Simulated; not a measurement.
**CdF2: stress against strain**

CdF2 (fluorite, Fm-3m, 13.725 Å³/atom at rest, cube axes along x, y and z) under a strain ε along a cube axis (axis z), the other axes held. PBE in a plane-wave DFT program (PAW, default set), 420 eV, 10×10×10 Γ-centred mesh, Fermi-Dirac smearing 0.05 eV; ions are relaxed within the symmetry of each cell. Stress is positive for a compressed cell.

Here s stands for strain and y for stress zz.

| strain (%) | stress zz (GPa) |
|---|---|
| -3.00 | ? |
| -1.50 | 2.54 |
| -1.00 | 1.67 |
| -0.50 | 0.83 |
| 0.00 | 0.00 |
| 0.50 | -0.81 |
| 1.00 | -1.60 |
| 1.50 | -2.38 |

Fit y of the 7 rows that show it with a straight line. Means: s 0, y 0.036. About the means, the sum of products is -11.470 and the sum of squares of s is 7.0000; the slope is their ratio. Least squares gives y = 0.036 - 1.6386·s. Residuals (row less fit): 0.046, -0.005, -0.025, -0.036, -0.027, 0.003, 0.042; standard error 0.036 (degrees of freedom: 5). The slope gives the elastic constant C11 = 164 ± 1.4 GPa.

Problem. Estimate the missing y (s = -3.00); what did the run itself give?

Solution. y = 0.036 - 1.6386 × (-3.0) = 4.952 GPa. The calculation gives 5.26 GPa, 0.308 GPa above the prediction (4.0 % of the range of y in the table). The row lies outside the fitted rows, so this is an extrapolation. From the scatter of the fitted rows alone, a prediction at this place has a standard error of 0.056 GPa, so the miss is 5.5 times that.

One order more, fitted to all 13 runs of the series, follows each within 0.01, so the miss is the next term of a smooth law. Rows are the converged runs of the series near zero and its far end; series whose fitted rows scatter by over a few per cent of the range, as at a crossing or softening among them, aren't shown in this form. Most that stay on the fit to the last digits aren't either.
